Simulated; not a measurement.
A thermal frame of NiSi2 (fluorite type), cell Si64Ni32, started from the crystal [in the run: it stayed crystalline]. These are PBE (plane waves, PAW) values and carry that method's errors.

- plane-wave cutoff = 420 eV
- k-points = one point, (1/4, 1/4, 1/4)
- spin = not polarised; no spin-orbit coupling

A check of the k-sampling: on the last frame of the same run a denser mesh moved the PBE forces by 0.052 eV/Å rms, the static pressure by -0.06 GPa and the free energy by -6 meV/atom.

```xyz
96
Lattice="10.9455 0.0000 0.0000 0.0000 10.9455 0.0000 0.0000 0.0000 10.9455" Properties=species:S:1:pos:R:3:forces:R:3 pbc="T T T"
Si    1.6035    4.0993    3.8668  -0.507   0.166  -0.557
Si    1.4749    1.3046    3.8144  -0.341   0.380   0.203
Si    1.5757    1.2847    1.0402  -0.615   0.588   0.079
Si    1.5457    3.9680    1.1062   0.229   0.731  -0.295
Si    4.3198    4.1447    1.0430  -0.233  -0.199   0.090
Si    4.2924    1.3619    1.0471  -0.196  -0.350   0.127
Si    4.2700    1.4989    3.7481  -0.371  -0.772   0.105
Si    4.3619    4.0482    3.8090  -0.649   0.212  -0.133
Ni    0.0545   -0.0249   -0.2696   0.777   0.047  -0.519
Ni    0.1619    2.7958    2.4047  -0.222  -1.076   0.592
Ni    2.8147   -0.0178    2.4257   0.733   0.444   0.664
Ni    2.9212    2.6299   -0.3169   0.120   0.764   0.266
Si    1.4565    4.0348    9.4102   0.366   0.471  -0.443
Si    1.5688    1.4114    9.2376  -0.499  -0.619   0.169
Si    1.3790    1.3544    6.5879   0.904   0.096  -0.652
Si    1.5236    4.0963    6.4893  -0.148  -0.163   0.424
Si    4.2267    4.1054    6.6330  -0.520  -0.213  -0.076
Si    4.0786    1.2429    6.4382   1.375   1.452  -0.153
Si    4.3178    1.3919    9.2686  -0.440  -0.637   0.062
Si    4.1518    4.1456    9.2515   0.314  -0.428   0.057
Ni    0.0961   -0.0732    5.3658  -0.231   0.755  -1.347
Ni    0.1853    2.7106    7.8802  -0.136   1.233   0.740
Ni    2.8824    0.1168    7.8045  -0.602  -1.434   1.302
Ni    2.8121    2.6844    5.2048   0.408   0.247  -0.299
Si    1.4690    9.6443    3.8553   0.282  -0.393   0.207
Si    1.5670    6.7889    3.6820  -0.448   0.206   1.138
Si    1.6264    6.8618    1.0794  -0.706   0.075  -0.024
Si    1.5270    9.5944    1.1492  -0.611  -0.316  -0.681
Si    4.2029    9.6337    1.0728   0.825  -0.134   0.617
Si    4.2057    6.8863    1.0575   0.729  -0.056   0.319
Si    4.2405    6.8450    3.9708  -0.037   0.004  -0.753
Si    4.2401    9.5438    3.7610  -0.217   0.361   0.374
Ni    0.1378    5.5063   -0.2502   0.195  -0.269   0.440
Ni    0.2137    8.2106    2.4877  -0.339  -0.305  -0.296
Ni    2.8977    5.4861    2.4279   0.822  -0.705  -0.107
Ni    2.9174    8.3374   -0.2442  -0.733  -0.743  -0.212
Si    1.5298    9.6719    9.3075  -0.228  -0.294  -0.154
Si    1.5323    6.8007    9.4144  -0.356   0.721  -0.402
Si    1.4149    6.7005    6.5910   0.510   1.495  -0.084
Si    1.5046    9.5261    6.5374   0.016  -0.189   0.649
Si    4.2909    9.6379    6.5080  -0.215  -0.284  -0.153
Si    4.1625    6.8522    6.5723  -0.017  -0.149   0.345
Si    4.2024    6.8040    9.3946  -0.290   0.986  -1.171
Si    4.1001    9.5897    9.2693   1.129   0.302  -0.543
Ni    0.1555    5.4718    5.1683  -0.094  -0.167  -0.307
Ni    0.1741    8.2137    8.0428  -0.017  -0.581  -0.162
Ni    2.7303    5.5209    7.9709   0.797  -0.821   0.147
Ni    2.8023    8.2069    5.1843   0.211  -0.058   0.063
Si    7.0207    4.1615    3.9726  -0.022  -0.542  -0.840
Si    7.0716    1.3228    3.7363  -0.485   0.362   0.051
Si    7.0514    1.3190    1.0000   0.045   0.502   0.129
Si    6.9389    4.2268    0.9605   0.413  -0.607   0.511
Si    9.7464    4.1070    1.0513  -0.227   0.085   0.542
Si    9.7313    1.3680    0.9797  -0.227   0.423   0.424
Si    9.6240    1.3519    3.7726   1.171   0.084   0.139
Si    9.7272    4.1515    3.7469   0.029  -0.397   0.373
Ni    5.6234   -0.0881   -0.2836  -0.207   0.334   0.006
Ni    5.6583    2.6727    2.3678   0.746   0.749  -0.056
Ni    8.3987   -0.0617    2.3621   0.303   0.118   0.343
Ni    8.4058    2.9155   -0.3900  -0.462  -0.944   0.210
Si    6.9389    4.1383    9.2106   0.135  -0.055   0.242
Si    6.9144    1.3791    9.3516   0.675  -0.208  -0.617
Si    6.9716    1.4360    6.4787  -0.074  -0.486   0.544
Si    6.9243    4.0684    6.5783   0.485  -0.109   0.064
Si    9.7438    4.2573    6.6586   0.353  -1.353  -1.171
Si    9.7073    1.4717    6.6337  -0.394  -0.829  -0.483
Si    9.7508    1.4343    9.2461  -0.391  -0.464   0.256
Si    9.7834    4.1881    9.2473  -0.199  -0.404   0.040
Ni    5.5922    0.1633    5.0879   0.283  -1.244  -0.045
Ni    5.5693    2.6857    7.9360   0.189   0.335  -0.417
Ni    8.3327   -0.0408    7.8848  -0.322   0.441   0.481
Ni    8.4150    2.7005    5.1895  -0.139   0.852   0.070
Si    7.0383    9.4992    3.7937  -0.126   0.663   0.133
Si    6.8810    6.7857    3.8642   0.418   0.165   0.198
Si    6.9603    6.8453    1.0827  -0.200   0.070   0.198
Si    7.0506    9.5869    1.0957  -0.801  -0.542  -0.194
Si    9.7768    9.4392    1.0816  -0.158   0.479  -0.152
Si    9.7025    6.7581    1.1442  -0.036   0.548   0.002
Si    9.7412    6.8008    3.8205   0.084   0.397   0.138
Si    9.7532    9.5787    3.8397  -0.162  -0.247  -0.011
Ni    5.6138    5.5413   -0.4096  -0.028  -0.196   0.365
Ni    5.6376    8.1935    2.5222  -0.417  -0.183  -0.590
Ni    8.2734    5.5205    2.5286   0.050  -0.391  -0.553
Ni    8.2827    8.1895   -0.2713   0.372  -0.222   0.084
Si    6.8962    9.4794    9.2833   0.518   0.744  -0.031
Si    7.0350    6.8624    9.1827  -0.879  -0.027   0.452
Si    7.0119    6.8736    6.6023  -0.332  -0.048  -0.548
Si    7.0071    9.5891    6.4531  -0.360   0.205   0.330
Si    9.7596    9.5517    6.6344  -0.416  -0.325   0.076
Si    9.7971    6.8403    6.6292  -0.319   0.470  -0.494
Si    9.5756    6.7743    9.4139   1.276   0.605  -0.446
Si    9.6896    9.5173    9.2743  -0.317   0.339   0.293
Ni    5.5706    5.4260    5.2887  -0.064   0.267   0.037
Ni    5.5821    8.2289    7.8839  -0.363  -0.111  -0.073
Ni    8.3714    5.4846    7.8801  -0.402   0.191   0.287
Ni    8.3663    8.1528    5.1864   0.265   0.126   0.045
```

Q: At which temperature was this frame sampled?
A) 510 K
B) 870 K
C) 1470 K
D) 300 K

A: D, 300 K. The rms force component is 0.50 eV/Å.
